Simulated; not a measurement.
TlBiS2: pressure −1 GPa

Base system: TlBiS$_{2}$ (space group R-3m, No. 166; a = 4.157 Å, c = 22.334 Å (hexagonal axes)).

The change: a negative pressure, −1 GPa.

All numbers come from PBE, spin-orbit coupling left out. k-mesh 9×9×9 (Γ-centred); smearing 0.05 eV (Fermi–Dirac).

- Volume per atom: 28.61 Å³ (base 27.86 Å³)
- Density: 6.93 g/cm³ (base 7.12 g/cm³)
- Lattice parameter a: 4.189 Å (base 4.157 Å)
- c/a ratio: 5.394 (base 5.372)
- Shortest interatomic distance: 2.881 Å (base 2.866 Å)
- Enthalpy H = E + PV relative to the base's energy: -0.18 eV/atom
- Band gap: 0.59 eV (base 0.50 eV)
- Gap character: direct at Γ (base direct at Γ)
- Mean gap deformation potential ΔEg/Δln V: +3.4 eV
- Electron mass: 0.26 mₑ along c, 0.16 mₑ across (at Γ) (base 0.21 mₑ along c, 0.15 mₑ across (at Γ))
- Hole mass: 0.32 mₑ along c, 0.26 mₑ across (at Γ) (base 0.25 mₑ along c, 0.23 mₑ across (at Γ))
- Valence-band top at Γ (three highest levels, from the VBM): 0.00, -1.30, -1.30 eV (base 0.00, -1.44, -1.44 eV)

Spin-orbit coupling, missing from the scalar runs, can matter with Bi and Tl. Load acts through the strain it causes; cell and atoms are relaxed under it. Masses are band curvatures over ±0.01 Å⁻¹ around the edge. Whether these cells are dynamically stable was not tested.
